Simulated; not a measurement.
## Ladder of methods for the magnetic moment of L1₀ (CuAu-type) CoPt

Reference value: 1.6 μB (measured, temperature not stated, Co site, sources range from 1.60 to 1.70; as tabulated in Paudyal et al. (2004), arXiv:cond-mat/0312215).

Problem. What do LDA, PBE, PBE-D4, r²SCAN, HSE06 give, and how far is each from the reference?

Solution. 
```csv
level (code),value (μB),cell (Å³/atom),difference (μB)
LDA,1.75,12.59,+0.15
PBE,1.95,13.52,+0.35
PBE-D4,1.90,13.17,+0.30
r²SCAN,2.20,13.36,+0.60
HSE06,2.52,14.24,+0.92
```

The best agreement in this table is that of LDA (+0.15 μB). HSE06 (+0.92 μB) misses by most. Of these only LDA lands within 0.2 μB. All 5 levels lie above the reference.

Computed moments are spin moments: for ferromagnetic elements the cell's total per atom, else within a sphere about the site; measured ones can hold an orbital part. Other magnetic orders were not compared. Spin-polarised runs: LDA (parallel moments), PBE (parallel moments), PBE-D4 (parallel moments), r²SCAN (parallel moments), HSE06 (parallel moments). Density-functional levels without +SOC have no spin–orbit coupling. Each level is taken at its own relaxed cell. That of HSE06 is wider and flatter (a = 2.84 Å, c = 3.52 Å) than that of PBE (a = 2.69 Å, c = 3.73 Å), so its moment reflects a change of cell shape as well as of functional. So large a change of shape may also mean that the HSE06 run settled in a different, possibly higher-lying, electronic state, so its miss is not firmly that of the functional. Cutoffs and k meshes differ between the levels. The program's density-functional and Hartree–Fock values are scalar-relativistic unless marked +SOC, with PAW data made under PBE.

Differences are worked out from the printed values.

The program is a quantum-chemistry and plane-wave code.
